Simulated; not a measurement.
Results of LDA (PAW) for DyAg₂ (I4/mmm, No. 139).

Numerical settings: plane-wave cutoff 500 eV, 20×20×20 k mesh, Fermi–Dirac smearing 0.1 eV, spin-polarised start, scalar-relativistic PAW data made under PBE.

Cell (relaxed at this level):

```cif
data_Ag4Dy2
_chemical_formula_sum 'Dy2 Ag4'
_space_group_name_H-M_alt 'I4/mmm'
_space_group_IT_number 139
_space_group_name_Hall '-I 4 2'
_cell_length_a 3.60889
_cell_length_b 3.60889
_cell_length_c 9.14132
_cell_angle_alpha 90.000
_cell_angle_beta 90.000
_cell_angle_gamma 90.000
loop_
_atom_site_label
_atom_site_type_symbol
_atom_site_symmetry_multiplicity
_atom_site_Wyckoff_symbol
_atom_site_fract_x
_atom_site_fract_y
_atom_site_fract_z
_atom_site_occupancy
Dy1 Dy 2 a 0.00000 0.00000 0.00000 1
Ag1 Ag 4 e 0.00000 0.00000 0.32609 1
```
(The calculation used a cell of 3 atoms; values per cell refer to that cell.)

Q: Predict the magnetic moment (largest site, within a sphere).

A: 
- magnetic moment (largest site, within a sphere) = 4.69 μB

The run finds no gap.

Note: the magnetic order was assumed, not searched for or taken from measurement; the 4f shell is treated without U or exact exchange, so its levels and filling can be wrong.

Moments are spin moments.

Spin–orbit coupling is not included.

The computed numbers hold no vibrational or temperature effects.

The result took very roughly 18 core-minutes.
